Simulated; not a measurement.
Take Li in the bcc (W type) structure (space group Im-3m, No. 229; a = 3.435 Å; relaxed with 0.1 eV smearing) as the base. Axes: x, y, z lie along the cube axes.

Level of theory: PBE (PAW; 420 eV plane waves; no spin-orbit coupling).

It is then changed as follows: tensor shear ε_xy = +2.00 % (engineering shear γ = 0.0400), atoms relaxed at fixed cell.

### Question
Predict the stress tensor and what it implies for the stiffness.

### Answer
Stress of the strained cell less that of the base (GPa, compression positive):
```
    0.0    -0.4     0.0
   -0.4     0.0     0.0
    0.0     0.0     0.0
```

Then −Δσ/γ with γ = 2ε = 0.0400 gives secant stiffness values (nonlinear terms included at this strain): C66 ≈ 11 GPa.

No phonon test of stability was made.
